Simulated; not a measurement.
Relaxation of the outer planes of the (001) (indexed on the two-atom tetragonal cell) surface of TiAl in its 1x1 cell (cut with top plane Ti, bottom plane Ti), outermost plane spacing 2.03 Å in the ideal cut (one of several cuts of this face), with 1 Ti a cell over the bulk's ratio.

Calculation: PBE (plane waves to 420 eV, PAW).

Set-up: 7 atoms, Al3Ti4, 12.2 Å thick at the start; mesh 13x13x1; 0.1 eV smearing; dipole correction on; all atoms relaxed; start symmetry kept, larger cells not searched; no spin, no spin-orbit, no U.

```csv
plane,atoms,bulk spacing to the next (Å),relaxed spacing (Å),change (%),rumpling (Å)
1,Ti,2.034,[?],[?],0.00
2,Al,2.034,2.036,0.1,0.00
```

Problem. Fill in the missing entries.

Solution. 
- 1, relaxed spacing (Å): 1.938
- 1, change (%): -4.7
